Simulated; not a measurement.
Defect migration in BeSe (F-43m): Be vacancy, charge state -2. Calculation: PBE, PAW (plane waves to 420 eV).

64-site cell at the relaxed PBE lattice, the Γ point alone, smearing 0.01 eV, spin-restricted, no finite-size correction. No zero-point or tunnelling terms. The charge state is imposed; whether it is stable for some Fermi level was not computed. Forms of the defect that were not tried may lie lower.

Barriers: single points on a 2×2×2 k-point mesh shifted by half a step at the bands' geometries.

The only route run: a nearby Be atom hops onto the vacant site; the atom moves 3.58 Å along (0.00, 0.49, -0.49) of the unit cell; the moving atom starts with neighbours Se at 2.17, Se at 2.25, 2 Se at 2.27 Å and ends with Se at 2.17, Se at 2.25, 2 Se at 2.27 Å. Its barrier is 1.57 eV. The saddle point's order was not checked, and it lies on a symmetry element of the cell, where a band can be held. The defect has 12 equivalent sites to jump to, 3.66 Å away. Attempt frequency: take 10 THz as a typical guess.

**Question.** Estimate the defect's diffusion coefficient at 400 K, how far it wanders in 1 min, and how much an error of 0.1 eV in the barrier would matter.

**Answer.** kT = 0.0345 eV, so each jump happens at Γ = ν exp(−E/kT) = 1.0e13 × exp(−45.55) ≈ 1.7e-07 s⁻¹. For uncorrelated jumps in a cubic host D = z λ² Γ / 6 = 12 × (3.66e-8 cm)² × 1.7e-07 / 6 ≈ 4.6e-22 cm²/s. The root-mean-square distance is √(6Dt) ≈ 0.004 nm, less than one jump, so the defect is frozen in. An error of 0.1 eV changes D by a factor exp(0.1/kT) ≈ 18, and the distance by its square root. This is the isolated defect's own diffusivity; trapping, its concentration and zero-point motion are left out.
